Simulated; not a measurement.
Start from Mo$_{3}$Si in the A15 (Cr3Si type) structure (space group Pm-3n, No. 223; a = 4.8850 Å). Axes: x, y, z lie along the cube axes.

The values are results of DFT with r2SCAN, PAW potentials and a 500 eV plane-wave cutoff, no spin-orbit coupling, earlier PAW set, not measurements.

Base values:

The pressure is 0.0 GPa. The shortest interatomic distance is 2.442 Å and the band gap is zero.

Perturbation: the cell is compressed by 0.14 % along y with no lateral relaxation, atoms relaxed at fixed cell.

Q: Estimate the effect on the pressure.

A: The pressure (mean of the normal stresses, compression positive) goes from zero to 0.4 GPa.

Q: What does the calculation give for the energy relative to the base after the change?

A: The energy is nearly the same.

Q: How does this affect the shortest interatomic distance?

A: It shrinks by 0.14 %, since the Mo chains along y shorten with the cell. The Mo–Mo spacing in the chains along x and z stays 2.442 Å.

Q: What happens to the band gap?

A: The band gap remains zero.

Without a gap, meshes like the base's 10×10×10 leave anisotropic stresses uncertain by several tenths of a GPa, and small strain energies with them. The cells carry an imposed strain or load. Stability against distortions was not tested. The final runs are not spin-polarised.
